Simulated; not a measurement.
**Refining one setting for Ge₃N₄ (Fd-3m, 14 atoms in the cell)**

```
CELL_PARAMETERS angstrom
      0.00000     4.05359     4.05359
      4.05359     0.00000     4.05359
      4.05359     4.05359     0.00000
ATOMIC_POSITIONS crystal
  Ge 0.62500 0.62500 0.62500
  Ge 0.12500 0.62500 0.62500
  Ge 0.62500 0.62500 0.12500
  Ge 0.62500 0.12500 0.62500
  Ge 0.00000 0.00000 0.00000
  Ge 0.25000 0.25000 0.25000
  N  0.38316 0.85052 0.38316
  N  0.86684 0.86684 0.86684
  N  0.85052 0.38316 0.38316
  N  0.86684 0.86684 0.39948
  N  0.38316 0.38316 0.85052
  N  0.39948 0.86684 0.86684
  N  0.38316 0.38316 0.38316
  N  0.86684 0.39948 0.86684
```

Computed with PBE0, PAW files made with PBE (plane waves).

The starting cell comes from a database of computed structures (which also holds hypothetical and non-ambient phases and stackings), without a prior relaxation at this level. Its lattice was rescaled by a random factor within 2.5 % of one. In the base run, with a pressure of about 9 GPa the cell is away from its equilibrium volume at this level. The program's pressure includes its estimate of the finite-basis (Pulay) stress.

Held fixed: basis.ecutwfc = 420 eV; hamiltonian.xc = pbe0; hamiltonian.pseudopotentials = {kind: paw} (the program's default PAW files); scf.occupations.method = gaussian; scf.occupations.width = 0.01 eV.

One setting was refined from run 1 to run 4; energies are per atom, relative to the last run.

| run | ΔF (meV/atom) | pressure (GPa) | largest force (eV/Å) | gap (eV) | iterations |
|---|---|---|---|---|---|
| 1 | 1339.0 | 18.33 | 0.510 | 4.250 | 20 |
| 2 | 50.4 | 8.71 | 0.180 | 4.422 | 19 |
| 3 | 3.1 | 8.61 | 0.199 | 4.378 | 20 |
| 4 | 0.00 | 8.63 | 0.199 | 4.356 | 20 |

Q: Which keyword was swept?

A: This is not unique; one that fits is kpoints.mp_grid.grid, over 1 1 1, 2 2 2, 3 3 3, 4 4 4.

Keys are those of the program.
